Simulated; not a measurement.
The structure below was relaxed with r2SCAN (PAW, without spin-orbit coupling), earlier PAW set.

Space group Im-3m (No. 229); a = b = c = 3.112 Å, α = β = γ = 90.00°

| atom | site | symmetry | x | y | z |
|---|---|---|---|---|---|
| Pd | 2a | m-3m | 0.0000 | 0.0000 | 0.0000 |

Question: Write out a cell with all atoms.

Answer: 
```xyz
2
Lattice="3.1121 0.0000 0.0000 0.0000 3.1121 0.0000 0.0000 0.0000 3.1121" Properties=species:S:1:pos:R:3 pbc="T T T"
Pd     0.0000     0.0000     0.0000
Pd     1.5561     1.5561     1.5561
```
This is the conventional cell.

No phonon test of stability was made. All final runs are without spin polarisation. The cell was made from Se by this change: Se → Pd; the result is a model cell, its experimental status unchecked. This is not the structure that Pd has at room temperature and ambient pressure.
